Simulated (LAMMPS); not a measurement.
Consider a melt made from CdSe (zinc blende), 216 atoms, at 1200 K and 0 GPa, brought to that temperature within a few picoseconds in molecular dynamics.

Method: classical MD, pair style bop, file CdTeSe.bop.table, run in LAMMPS.

```
Property                                                                               Value
---------------------------------------  ---------------------------------------------------
state found                              slow or partial motion within 30 ps, no clear phase
density                                                                    5.53 ± 0.01 g/cm³
volume per atom                                                              28.74 ± 0.06 Å³
enthalpy per atom                                                          -1.908 ± 0.004 eV
first peak of g(r), Cd-Se                                                 2.69 Å, height 6.2
coordination number of Cd by Se                                     4.13 (counted to 3.50 Å)
coordination number of Se by Cd                                     4.13 (counted to 3.50 Å)
most common Se-Cd-Se angle                  about equal, 103.5° to 109.5° (mean of all 108°)
most common Cd-Se-Cd angle                in the 3° bin centred on 103.5° (mean of all 106°)
mean frequency of the velocity spectrum                                              3.9 THz
cost                                                  about 19 core-minutes (a rough figure)
```

Potential: file CdTeSe.bop.table of the LAMMPS distribution; its header cites Zhou, Foster, van Swol, Martin, and Wong, J. Phys. Chem., 118, 20661 (2014).

Caution: enthalpy drifts during the constant-pressure average: a transition or slow ageing; fluctuation values are void.

Both species still move: after 18 ps the mean squared displacement is 3.2 Å² for Cd and 2.5 Å² for Se. It grows more slowly than linearly in time, so the run shows neither a settled liquid nor a solid at rest.

Uncertainties are statistical and leave out the potential's own error.

| frequency (THz) | spectral density (1/THz), total | spectral density (1/THz), Cd | spectral density (1/THz), Se |
|---|---|---|---|
| 0.06050 | 0.0078 | 0.0050 | 0.0028 |
| 0.3025 | 0.0208 | 0.0127 | 0.0081 |
| 0.5435 | 0.0504 | 0.0304 | 0.0200 |
| 0.7855 | 0.0962 | 0.0579 | 0.0383 |
| 1.028 | 0.1480 | 0.0890 | 0.0590 |
| 1.268 | 0.1868 | 0.1115 | 0.0753 |
| 1.510 | 0.2138 | 0.1256 | 0.0883 |
| 1.752 | 0.2366 | 0.1380 | 0.0985 |
| 1.994 | 0.2326 | 0.1367 | 0.0960 |
| 2.236 | 0.1906 | 0.1130 | 0.0776 |
| 2.478 | 0.1381 | 0.0827 | 0.0554 |
| 2.718 | 0.1026 | 0.0627 | 0.0400 |
| 2.960 | 0.0911 | 0.0570 | 0.0341 |
| 3.202 | 0.0958 | 0.0609 | 0.0348 |
| 3.444 | 0.1078 | 0.0701 | 0.0377 |
| 3.686 | 0.1155 | 0.0763 | 0.0392 |
| 3.928 | 0.1087 | 0.0694 | 0.0393 |
| 4.168 | 0.0973 | 0.0556 | 0.0417 |
| 4.410 | 0.0970 | 0.0469 | 0.0500 |
| 4.652 | 0.1130 | 0.0469 | 0.0661 |
| 4.893 | 0.1359 | 0.0503 | 0.0856 |
| 5.136 | 0.1540 | 0.0539 | 0.1001 |
| 5.377 | 0.1711 | 0.0606 | 0.1105 |
| 5.619 | 0.1921 | 0.0696 | 0.1225 |
| 5.861 | 0.2067 | 0.0755 | 0.1312 |
| 6.103 | 0.2076 | 0.0762 | 0.1314 |
| 6.344 | 0.1872 | 0.0687 | 0.1185 |
| 6.585 | 0.1386 | 0.0501 | 0.0885 |
| 6.828 | 0.0842 | 0.0298 | 0.0544 |
| 7.069 | 0.0480 | 0.0169 | 0.0311 |
| 7.311 | 0.0292 | 0.0102 | 0.0189 |
| 7.553 | 0.0205 | 0.0071 | 0.0134 |
| 7.793 | 0.0157 | 0.0056 | 0.0101 |
| 8.035 | 0.0121 | 0.0044 | 0.0077 |
| 8.277 | 0.0099 | 0.0036 | 0.0063 |
| 8.518 | 0.0085 | 0.0030 | 0.0055 |
| 8.761 | 0.0076 | 0.0027 | 0.0049 |
| 9.003 | 0.0068 | 0.0025 | 0.0043 |
| 9.244 | 0.0062 | 0.0023 | 0.0039 |
| 9.486 | 0.0057 | 0.0021 | 0.0036 |
| 9.727 | 0.0051 | 0.0019 | 0.0033 |
| 9.968 | 0.0046 | 0.0017 | 0.0029 |
| 10.21 | 0.0041 | 0.0015 | 0.0026 |
| 10.45 | 0.0036 | 0.0014 | 0.0023 |
| 10.69 | 0.0032 | 0.0012 | 0.0020 |
| 10.94 | 0.0029 | 0.0011 | 0.0018 |
| 11.18 | 0.0025 | 0.0010 | 0.0016 |
| 11.42 | 0.0023 | 0.0009 | 0.0014 |
| 11.66 | 0.0021 | 0.0008 | 0.0013 |
| 11.90 | 0.0019 | 0.0007 | 0.0012 |
